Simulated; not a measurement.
**GaP: alloy series**

The parent structure is GaP in the zinc blende structure (space group F-43m, No. 216).

```
CELL_PARAMETERS angstrom
      0.00000     2.71923     2.71923
      2.71923     0.00000     2.71923
      2.71923     2.71923     0.00000
ATOMIC_POSITIONS crystal
  P  0.75000 0.75000 0.75000
  Ga 0.00000 0.00000 0.00000
```

The other end (x = 1) is GeP in the zinc blende structure (space group F-43m, No. 216; a model cell, its experimental status unchecked): 22.01 Å³/atom, gap zero; this end may not be an ambient phase.

Ge replaces a fraction x of Ga; each row is one arrangement (x, atoms in the cell, starting space group or random), fully relaxed.

All numbers come from PBEsol (plane waves to 420 eV, PAW, scalar-relativistic without spin-orbit coupling).

Notes on the quantities. deviation of the volume from the linear: Vegard-type) interpolation.

| case | density | deviation of the volume from the linear |
|---|---|---|
| base | 4.16 g/cm³ | – |
| x(Ge) = 0.25, 8 atoms, I-42m | 4.11 g/cm³ | -0.5 % |
| x(Ge) = 0.25, 8 atoms, Amm2 | 4.14 g/cm³ | … |
| x(Ge) = 0.333, 6 atoms, I-4m2 | 4.16 g/cm³ | -2.1 % |
| x(Ge) = 0.333, 6 atoms, Imm2 | 4.21 g/cm³ | -3.2 % |

Problem. Some entries are withheld; estimate them.

Solution. 
- x(Ge) = 0.25, 8 atoms, Amm2, deviation of the volume from the linear: -1.1 %

These are small ordered cells, not random alloys; other orderings at the same x differ. Stability against distortions was not tested. All final runs are without spin polarisation. An odd electron count without spin: Ga3GeP4, GeP and Ga2GeP3. Under x(Ge) = 0.333, 6 atoms, Imm2 the cell changed shape so far that it is another structure.

The program is a code for electronic structure.
